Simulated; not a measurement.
The reference is TiB2 (space group P6/mmm, No. 191; a = 3.032 Å, c = 3.224 Å; relaxed with 0.1 eV smearing). Axes: x lies along a and z along c of the hexagonal cell.

The values are results of PBE/PAW, no spin-orbit coupling, not measurements.

It is then changed as follows: tensor shear ε_xz = +0.29 % (engineering shear γ = 0.0058), atoms relaxed at fixed cell.

Task: What does the calculation give for the stress after the change?

Result: The stress (xx, yy, zz, yz, xz, xy; compression positive) is (0.0, 0.0, 0.0, 0.0, -1.5, 0.0) GPa.

The cells carry an imposed strain or load. No phonon test of stability was made. All final runs are without spin polarisation.
